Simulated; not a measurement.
Subject: the formation energy of BN (wurtzite, P6₃mc) from the elements. Reaction: B (R-3m) + 1/2 N2 (gas) → BN (wurtzite). A negative value means that the right-hand side lies lower. The value is per atom of the solid.

BN (wurtzite, P6₃mc), 4 atoms in the cell, strained: lattice held at the given values, k-point mesh 13×13×7 on the run's own vectors.
```
BN
1.0
    2.55394     0.00000     0.00000
   -1.27697     2.21178     0.00000
    0.00000     0.00000     4.22685
B N
2 2
Cartesian
  1.27697   0.73726   4.22604
  0.00000   1.47452   2.11262
  1.27697   0.73726   2.64259
  0.00000   1.47452   0.52916
```

B (R-3m), 12 atoms in the cell, k-point mesh 8×8×8 on the run's own vectors. Conventional cell: a = 4.899 Å, b = 4.899 Å, c = 12.546 Å, α = 90.00°, β = 90.00°, γ = 120.00°.

An isolated N2 molecule (singlet) in a box of 11 × 11 × 13 Å.

Plane-wave PAW calculations with the program, its default PAW set, cutoff 420 eV. The structures are at rest with PBE, within the held lattices; other levels are single points on them. HSE06 runs on coarser k-point meshes, mended by the PBE difference between the two meshes. Neutral cells; Fermi-Dirac smearing of at most 0.05 eV in the solids, energies taken to zero width. The lattices are those relaxed with PBE or held as stated, so at other levels the solids can be strained, which adds to the spread. A dispersion term (D3(BJ), or D4 for r2SCAN) was computed beside these levels and is taken off wherever the name lacks it. The PAW files were made for PBE and serve at the other functionals too. Space groups of crystals are read within 0.01 Å. Static lattices, no vibrational contributions. The structures are the rest points that the relaxations reached, not proven lowest.

Problem. Predict the value from PBE.

Solution. -1.16 eV/atom, for B (R-3m) + 1/2 N2 (gas) → BN (wurtzite).

Problem. How does the value move with the functional?

Solution. 
```tsv
Level	value (eV/atom)	less PBE
HSE06	-1.28	-0.12
```

The levels shown span 0.12 eV/atom, from HSE06 (-1.28) to PBE (-1.16).
